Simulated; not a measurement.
Effect of tensor shear ε_xy = +0.29 % on HgSe

Base system: HgSe in the zinc blende structure (space group F-43m, No. 216; a = 6.1328 Å). Axes: x, y, z lie along the cube axes.

The change: tensor shear ε_xy = +0.29 % (engineering shear γ = 0.0058), atoms relaxed at fixed cell.

Calculations: PBEsol, PAW, 420 eV (without spin-orbit coupling). Γ-centred 9×9×9 mesh, Fermi–Dirac width 0.05 eV.

The volume per atom stays 28.83 Å³ and the space group changes from F-43m (No. 216) to Imm2 (No. 44). The shortest interatomic distance is nearly the same (265.5 pm against 265.6 pm in the base) and the energy hardly moves. The pressure (mean of the normal stresses, compression positive) stays 0.0 GPa. The band gap, zero in the base, reads about 0.01 eV on this mesh, between levels at Γ; that is less than the smearing width. The stress (xx, yy, zz, yz, xz, xy; compression positive) amounts to (0.0, 0.0, 0.0, 0.0, 0.0, -0.1) GPa (rough).

Without a gap, small anisotropic stresses and strain energies can depend on the k-mesh. Spin-orbit coupling, missing from the scalar runs, can matter with Hg. The cells carry an imposed strain or load. Stability against distortions was not tested. The final runs are not spin-polarised. The zero or small gap of HgSe can change with the level of theory.
